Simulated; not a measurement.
A periodic model of amorphous Co16Ti16Zr16: The frame is taken from the quench, at a set temperature of 300 K (mean kinetic temperature of the stretch 317 K), run with the CHGNet potential and a short-range wall. The volume is set by the preparation, not predicted. It is a model cell: composition and starting density were chosen by hand, and all elements were melted together. The stretch lasted under a few ps.

```yaml
crystal:
  lattice:
    - [9.44161, 0.00000, 0.00000]
    - [0.00000, 9.44161, 0.00000]
    - [0.00000, 0.00000, 9.44161]
  atoms:
    - { symbol: Co, position: [0.11443, 0.56885, 0.72410] }
    - { symbol: Co, position: [0.65888, 0.42519, 0.25455] }
    - { symbol: Co, position: [0.49427, 0.77532, 0.16123] }
    - { symbol: Co, position: [0.59192, 0.16070, 0.13085] }
    - { symbol: Co, position: [0.49414, 0.57275, 0.91746] }
    - { symbol: Co, position: [0.14630, 0.41386, 0.07272] }
    - { symbol: Co, position: [0.01241, 0.33422, 0.41735] }
    - { symbol: Co, position: [0.90310, 0.78935, 0.38176] }
    - { symbol: Co, position: [0.22812, 0.00442, 0.40544] }
    - { symbol: Co, position: [0.03188, 0.01243, 0.70232] }
    - { symbol: Co, position: [0.50535, 0.47982, 0.45656] }
    - { symbol: Co, position: [0.72532, 0.30468, 0.76184] }
    - { symbol: Co, position: [0.64630, 0.14191, 0.56924] }
    - { symbol: Co, position: [0.29372, 0.92424, 0.79257] }
    - { symbol: Co, position: [0.86462, 0.87765, 0.07494] }
    - { symbol: Co, position: [0.35161, 0.24629, 0.05290] }
    - { symbol: Ti, position: [0.61905, 0.36004, 0.97123] }
    - { symbol: Ti, position: [0.18676, 0.22564, 0.24899] }
    - { symbol: Ti, position: [0.91997, 0.56290, 0.54405] }
    - { symbol: Ti, position: [0.24043, 0.14801, 0.61828] }
    - { symbol: Ti, position: [0.33687, 0.75192, 0.35689] }
    - { symbol: Ti, position: [0.06270, 0.93436, 0.21114] }
    - { symbol: Ti, position: [0.48517, 0.34233, 0.66646] }
    - { symbol: Ti, position: [0.69411, 0.55465, 0.73831] }
    - { symbol: Ti, position: [0.94437, 0.10450, 0.45684] }
    - { symbol: Ti, position: [0.97795, 0.29350, 0.68832] }
    - { symbol: Ti, position: [0.75177, 0.34942, 0.48467] }
    - { symbol: Ti, position: [0.47597, 0.20726, 0.37463] }
    - { symbol: Ti, position: [0.38848, 0.99177, 0.17740] }
    - { symbol: Ti, position: [0.47242, 0.95327, 0.55098] }
    - { symbol: Ti, position: [0.62643, 0.69556, 0.41310] }
    - { symbol: Ti, position: [0.26872, 0.39135, 0.84249] }
    - { symbol: Zr, position: [0.70314, 0.97024, 0.29354] }
    - { symbol: Zr, position: [0.01339, 0.58141, 0.23699] }
    - { symbol: Zr, position: [0.72617, 0.65056, 0.10316] }
    - { symbol: Zr, position: [0.87110, 0.23148, 0.17788] }
    - { symbol: Zr, position: [0.92690, 0.44262, 0.93686] }
    - { symbol: Zr, position: [0.47091, 0.10639, 0.84706] }
    - { symbol: Zr, position: [0.10836, 0.80735, 0.55230] }
    - { symbol: Zr, position: [0.23098, 0.45661, 0.48021] }
    - { symbol: Zr, position: [0.57993, 0.82447, 0.89651] }
    - { symbol: Zr, position: [0.96357, 0.77434, 0.84638] }
    - { symbol: Zr, position: [0.25172, 0.71076, 0.97805] }
    - { symbol: Zr, position: [0.12480, 0.11515, 0.95518] }
    - { symbol: Zr, position: [0.75995, 0.88739, 0.62140] }
    - { symbol: Zr, position: [0.39377, 0.67797, 0.67270] }
    - { symbol: Zr, position: [0.41334, 0.50366, 0.19357] }
    - { symbol: Zr, position: [0.80658, 0.07079, 0.88744] }
```

These are PBE, scalar-relativistic without spin-orbit coupling (plane waves to 420 eV, PAW) values and carry that method's errors. Sampling: one k-point at (1/4, 1/4, 1/4); Fermi-Dirac width 0.1 eV; collinear spin, started from moments on atoms; no Hubbard U, moments started parallel, and no other order was tried (the moments died out). One k-point is coarse where levels lie close to the Fermi energy, as here: forces can move by some tenths of an eV/Å on a denser mesh.

Question: What static pressure (without the ions' kinetic part) does the frame have on this sampling and cutoff?

Answer: -2.65 GPa

Question: Which atoms bear the largest forces, and how large is the r.m.s. force component?

Answer: Ti27 (1.32 eV/Å along [-0.87, -0.19, -0.46]), Ti31 (1.21 eV/Å along [0.13, -0.97, 0.22]), Zr47 (1.12 eV/Å along [-0.37, -0.68, -0.64]), Ti17 (1.10 eV/Å along [-0.66, -0.26, 0.70]), Zr35 (1.08 eV/Å along [0.44, -0.76, 0.47]), Ti29 (1.04 eV/Å along [-0.42, 0.63, -0.66]), Ti25 (1.01 eV/Å along [0.60, -0.70, 0.37]), Co9 (1.01 eV/Å along [0.78, 0.21, -0.59]). The r.m.s. component is 0.45 eV/Å.
